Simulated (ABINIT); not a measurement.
A self-consistent single point of LiF (Fm-3m, 2 atoms in the cell) with ABINIT.

Method of the run: PBEsol, PAW (JTH v2.0 PBE PAW, files made for PBE) (plane waves; ABINIT 10.0.3).

```xyz
2
Lattice="0.0000 2.0150 2.0150 2.0150 0.0000 2.0150 2.0150 2.0150 0.0000" Properties=species:S:1:pos:R:3 pbc="T T T"
Li     0.0000     0.0000     0.0000
F      2.0150     2.0150     2.0150
```

Reference input (self-consistent single point, DFT, PBE, plane waves, PAW (JTH v2.0 PBE PAW)): pseudos = [Li.GGA_PBE-JTH.xml, F.GGA_PBE-JTH.xml]; ecut = 24 Ha; pawecutdg = 48 Ha; pawxcdev = 0; occopt = 3; tsmear = 0.02 eV; ngkpt = 7 7 7; nshiftk = 1; shiftk = 0 0 0; potentials = JTH v2.0 PBE PAW; nband = 10; kptopt = 1. This run's input differs from it in these lines:

```diff
@@ -18,2 +18,3 @@
 pawxcdev 0
+ixc -116133
 occopt 3
```

Log, with long lists cut:

```
--- !BeginCycle
solver: {iscf: 17, nstep: 100, nline: 4, wfoptalg: 10, }
tolerances: {tolvrs: 1.00E-11, }
...

     iter   Etot(hartree)      deltaE(h)  residm     nres2
 ETOT  1  -31.783072114756    -3.178E+01 1.261E+00 6.912E+00
 ETOT  2  -31.909399918911    -1.263E-01 3.450E-03 2.024E+00
 ETOT  3  -31.908251636809     1.148E-03 5.928E-03 1.752E-01
 ETOT  4  -31.908345314125    -9.368E-05 2.281E-03 2.812E-02
 ETOT  5  -31.908375542470    -3.023E-05 2.550E-03 2.235E-04
   [... 2 lines left out ...]
 ETOT  8  -31.908376406639     1.102E-11 1.189E-04 1.816E-08
 ETOT  9  -31.908376406695    -5.523E-11 2.237E-04 2.373E-09
 ETOT 10  -31.908376406690     5.116E-12 6.470E-05 1.723E-10
 ETOT 11  -31.908376406688     1.339E-12 9.129E-05 4.275E-13
 At SCF step   11       nres2   =  4.28E-13 < tolvrs=  1.00E-11 =>converged.

 Cartesian components of stress tensor (hartree/bohr^3)
  sigma(1 1)=  5.66837547E-05  sigma(3 2)=  0.00000000E+00
  sigma(2 2)=  5.66837547E-05  sigma(3 1)=  0.00000000E+00
  sigma(3 3)=  5.66837547E-05  sigma(2 1)=  0.00000000E+00

 ----iterations are completed or convergence reached----

 reduced coordinates (array xred) for    2 atoms
       0.000000000000      0.000000000000      0.000000000000
       0.500000000000      0.500000000000      0.500000000000
 cartesian forces (eV/Angstrom) at end:
    1     -0.00000000000000    -0.00000000000000    -0.00000000000000
    2     -0.00000000000000    -0.00000000000000    -0.00000000000000
 frms,max,avg= 0.0000000E+00 0.0000000E+00   0.000E+00  0.000E+00  0.000E+00 e/A
   [... lines left out ...]
 Fermi (or HOMO) energy (hartree) =   0.06188   Average Vxc (hartree)=  -0.36377
 Fermi (or HOMO) energy (eV) =   1.68388   Average Vxc (eV)=  -9.89877
   [... lines left out ...]
'-kT*entropy'       :  3.13598230883191E-16
total_energy        : -3.19083765550667E+01
total_energy_eV     : -8.68271082789345E+02
...

-Cartesian components of stress tensor (GPa)         [Pressure= -1.6677E+00 GPa]
- sigma(1 1)=  1.66769336E+00  sigma(3 2)=  0.00000000E+00
- sigma(2 2)=  1.66769336E+00  sigma(3 1)=  0.00000000E+00
- sigma(3 3)=  1.66769336E+00  sigma(2 1)=  0.00000000E+00

 Calculation completed.
```

The run converged in 11 iterations. Against the reference run the pressure goes from 1.49 to -1.67 GPa and the gap on the mesh goes from 9.043 to 8.879 eV.

The starting cell has typed, rounded lattice constants, without a prior relaxation at this level. The potentials were made for another functional than the one used.
